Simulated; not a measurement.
The (11-20) surface of corundum in its 1x1 cell (cut with top plane 4 Al, bottom plane 4 Al), relaxed from an ideal cut (the real face may reconstruct), outermost plane spacing 0.74 Å in the ideal cut (one of several cuts of this face), with 4 Al a cell over the bulk's ratio, from a spin-polarised start

Computed with PBE (plane waves to 420 eV, PAW).

Slab: 54 atoms, Al24O30, 12.0 Å thick at the start; k 5x4x1, smearing 0.025 eV, dipole-corrected; all atoms relaxed; start symmetry kept, larger cells not searched; spin-polarised from one start with parallel moments (other orders not tried), ending with about 0.6 μB a cell, a value that depends on the mesh; orders that need a larger cell were not tried, no spin-orbit, no U. The slab shows no gap over 0.04 eV on its mesh.

The work function of the top face is 4.31 eV and the ionisation potential (bulk valence edge below the top vacuum level) is 8.33 eV. The energy released by relaxation comes out as 0.51 eV and the cost is roughly 70 core-minutes.
